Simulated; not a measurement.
Results of G0W0@HSE06 (plane waves, hard PAW, contour deformation) for SnS (Fm-3m, No. 225; start mp-1876; another space group than a measured phase of this formula).

The cell is the one relaxed with PBEsol. Conventional cell: a = 5.7267 Å, b = 5.7267 Å, c = 5.7267 Å, α = 90.00°, β = 90.00°, γ = 90.00°.

The quasiparticle gap at Γ at a fixed k mesh 2×2×2:

```
response cutoff           value (eV)
------------------------  ----------
150 eV, 360 empty bands        8.221
200 eV, 554 empty bands        8.246
250 eV, 774 empty bands        8.259
300 eV, 1018 empty bands       8.268
```

**Question.** Taking the value to converge with the response cutoff E as E^(−3/2), extrapolate from the last two rows.

**Answer.** With y = y∞ + c/w and weights w = 3953 and 5196 for the last two rows, y∞ = (w2 y2 − w1 y1)/(w2 − w1) = (5196 × 8.268 − 3953 × 8.259)/1243 = 8.297 eV, which lies 0.029 beyond the last row. Successive pairs of rows give 8.292, 8.292, 8.297. The limit also hangs on the rounding of the rows and on the law assumed, so its last digits aren't firm.

The other settings are not extrapolated, so this is the limit in the response cutoff and the number of empty bands, which rise together.

The smallest gap on this mesh is 1.25 eV, away from Γ. A 2×2×2 mesh is coarse for the hybrid's exchange and for the screening, so neither this gap nor the one at Γ is converged with the k mesh; the rows show only the joint effect of the response cutoff and the number of empty bands.

Spin–orbit coupling is not included.

Note: filled d or f shells below the valence bands can shift G0W0 gaps through exchange with them, which wasn't tested here. Note: GW on a hybrid start was not checked against another program.

A start named mp-… is a Materials Project structure, which can be a computed phase never made.
